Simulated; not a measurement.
Results of r²SCAN0 (plane waves, PAW) for antifluorite K2O.

Numerical settings: plane-wave cutoff 520 eV, 8×8×8 k mesh, Fermi–Dirac smearing 0.01 eV, scalar-relativistic PAW data made under PBE.

Cell (measured lattice):

```yaml
crystal:
  lattice:
    - [0.00000, 3.22005, 3.22005]
    - [3.22005, 0.00000, 3.22005]
    - [3.22005, 3.22005, 0.00000]
  atoms:
    - { symbol: K, position: [0.25000, 0.25000, 0.25000] }
    - { symbol: K, position: [0.75000, 0.75000, 0.75000] }
    - { symbol: O, position: [0.00000, 0.00000, 0.00000] }
```

**Question.** Estimate the band gap and smallest direct gap on the k points sampled that the calculation returns.

**Answer.** 
* **band gap**: 3.92 eV (on the SCF k mesh) (indirect)
* **smallest direct gap on the k points sampled**: 4.38 eV

Note: cell and atoms aren't relaxed at this level (pressure -1.6 GPa).

Computed values are for the static lattice.
